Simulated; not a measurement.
For ZnS (P3m1, No. 156, 40 atoms in the cell; start mp-556280; a measured phase of this formula has another space group), LDA (PAW) gives:

| Quantity | Value |
|---|---|
| lattice constant a | 3.744 Å |
| c axis length | 61.210 Å |
| cohesive energy | 3.72 eV/atom |
| band gap | 2.14 eV |

**Question.** What does PBEsol (plane waves, PAW) give for the same quantities?

**Answer.** 
- lattice constant a: 3.786 Å (rises by 1.1 %)
- lattice parameter c: 61.893 Å (rises by 1.1 %)
- cohesive energy: 3.30 eV/atom (drops by 0.42 eV/atom)
- band gap: 2.10 eV (shrinks by 0.04 eV)

Changes are worked out from the printed values.

Unless a cell is named, each level is at its own relaxed cell.

Density-functional gaps are differences of (generalised) Kohn–Sham levels.

Caveats: the relaxation could not lower the start's symmetry, so the cell can be a saddle point above a distorted one (LDA, PBEsol). The program's density-functional and Hartree–Fock values are scalar-relativistic unless marked +SOC, with PAW data made under PBE.

A start named mp-… is a Materials Project structure, which need not be a measured phase.
